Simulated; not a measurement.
Band structure of SrO (Pm-3m, 2 atoms in the cell).

```yaml
crystal:
  lattice:
    - [3.00169, 0.00000, 0.00000]
    - [0.00000, 3.00169, 0.00000]
    - [0.00000, 0.00000, 3.00169]
  atoms:
    - { symbol: Sr, position: [0.00000, 0.00000, 0.00000] }
    - { symbol: O, position: [0.50000, 0.50000, 0.50000] }
```

Computed with PBE (plane waves, PAW).

Settings: basis.ecutwfc = 30.9 Ry; kpoints.mp_grid.grid = 11 11 11; hamiltonian.xc = pbe; hamiltonian.pseudopotentials = {kind: paw} (the program's default PAW files); scf.occupations.method = methfessel_paxton; scf.occupations.width = 0.0037 Ry; kpoints.band_path.npoints = 6.

The starting cell was generated: these elements placed on a structure prototype, without a prior relaxation; it need not be a known phase or ordering of this composition. Its lattice was rescaled by a random factor within 2.5 % of one.

Question: Predict the gap along the standard path and the places of the band edges.

Answer: The gap along the path is 2.76 eV, direct at Γ to within 0.01 eV.

Levels in eV from the top of the valence band on the path, bands 5 to 11:
| point | 5 | 6 | 7 | 8 | 9 | 10 | 11 |
|---|---|---|---|---|---|---|---|
| Γ | -14.56 | 0.00 | 0.00 | 0.00 | 2.76 | 2.76 | 5.91 |
| X | -13.51 | -3.15 | -0.76 | -0.76 | 4.05 | 8.20 | 10.15 |
| M | -14.06 | -1.18 | -1.18 | -0.02 | 4.54 | 4.98 | 8.06 |
| R | -15.07 | -3.35 | -3.35 | -3.35 | 9.11 | 9.11 | 9.11 |

Keys are those of the program.
